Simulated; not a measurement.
System: polar-o ZrO₂ (model structure). Method: PBE0 (PAW).

Numerical settings: plane-wave cutoff 500 eV, 4×4×4 k mesh, gaussian smearing 0.02 eV, scalar-relativistic PAW data made under PBE.

Cell (relaxed with r²SCAN):

Space group Pca2₁ (No. 29); a = 5.287 Å, b = 5.073 Å, c = 5.098 Å, α = 90.00°, β = 90.00°, γ = 90.00°

```
atom  site  symmetry       x       y       z
----  ----  --------  ------  ------  ------
Zr      4a         1  0.0306  0.2665  0.2488
O       4a         1  0.3659  0.0678  0.1072
O       4a         1  0.2293  0.5363  0.0000
```

Q: Give the computed band gap.

A: 
- band gap: 6.28 eV (on the SCF k mesh)

Note: cell and atoms aren't relaxed at this level (largest force component 0.06 eV/Å, pressure -2.6 GPa).

Spin–orbit coupling is not included.

Static lattice: no zero-point or thermal effects.

A model structure was made by putting elements into a prototype or built by hand; here it ended with the formula and space group of a phase in our tables.

The program is a first-principles code.
